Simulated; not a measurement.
Substrate model: MgO(100), 3x3 primitive surface cells, 3 layers, lowest layer fixed; cell 8.9 x 8.9 Å; about 4 Å thick over its heavy atoms, 18 atoms held. Level of theory: PBE-D3(BJ) (plane waves to 420 eV, PAW). k mesh 1 x 1 x 1. The slab states were run without spin polarisation. Slab thickness, cell and mesh are as stated and are not converged limits. No zero-point or entropy terms are included. Relaxed states are local minima reached from one prepared geometry each.

One TMG a cell is brought to MgO(100). Relaxed result near the molecule:

```csv
atom,x (Å),y (Å),z (Å)
Mg(0),-0.032,-0.036,5.280
O(1),1.495,1.480,5.450
Mg(6),-0.027,3.001,5.237
O(7),1.484,4.457,5.240
O(13),1.487,-1.502,5.262
Mg(18),3.028,-0.053,5.300
O(19),4.474,1.487,5.259
Mg(24),3.008,3.004,5.270
O(25),4.472,4.461,5.276
Mg(30),2.977,-2.986,5.223
O(31),4.483,-1.511,5.250
Mg(36),5.958,-0.006,5.227
O(37),-1.484,1.490,5.245
O(49),-1.490,-1.502,5.273
Ga(b0),1.625,1.313,7.526
C(b1),2.139,3.154,8.126
H(b2),1.388,3.925,7.917
H(b3),2.270,3.095,9.217
H(b4),3.105,3.519,7.735
C(b5),3.097,-0.008,7.925
H(b6),4.111,0.350,7.706
H(b7),3.025,-0.095,9.021
H(b8),2.987,-1.034,7.547
C(b9),-0.174,0.618,8.075
H(b10),-0.099,0.441,9.159
H(b11),-0.994,1.325,7.904
H(b12),-0.474,-0.355,7.649
```

**Question.** What is the adsorption energy against the free TMG and the slab before, and how much of it is dispersion?

**Answer.** -1.37 eV (negative: bound); the D3 term gives -0.88 eV of it. Bonds to the surface: O(1)-Ga(b0) 2.09 Å.

Here TMG is trimethylgallium.
